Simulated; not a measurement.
The starting structures come from a database of crystals and need not be the phases stable at ambient conditions.

## Evanescent states of HfS2 (P-3m1, CdI2 type, not sure to be the ambient phase, 3 atoms a cell, 21.7 Å³ an atom) along the normal of (100)

The numbers are results of PBEsol (plane waves, PAW), not measurements.

The gap is the functional's own. No spin-orbit coupling.

Energies count from the valence-band top; κ is the least over a 8×6 mesh across the current.

| E (eV) | κ (1/Å) | where |
|---|---|---|
| 0.03 | 0.088 | Γ |
| 0.09 | 0.099 | Γ |
| 0.15 | 0.109 | Γ |
| 0.21 | 0.117 | Γ |
| 0.27 | 0.125 | Γ |
| 0.33 | 0.131 | Γ |
| 0.39 | 0.137 | Γ |
| 0.45 | 0.142 | off Γ |
| 0.51 | 0.130 | off Γ |
| 0.57 | 0.116 | off Γ |
| 0.63 | 0.098 | off Γ |
| 0.69 | 0.074 | off Γ |
| 0.75 | 0.029 | off Γ |

Question: How thick must the barrier be to attenuate the transmission by 10^8 when the electrodes' Fermi level lies at 0.39 eV, and what attenuation does that film give at 0.33 eV?

Answer: d = 8 ln 10 / (2 × 0.137) = 67.2 Å. At 0.33 eV it gives 8 × 0.131/0.137 = 7.6 decades.
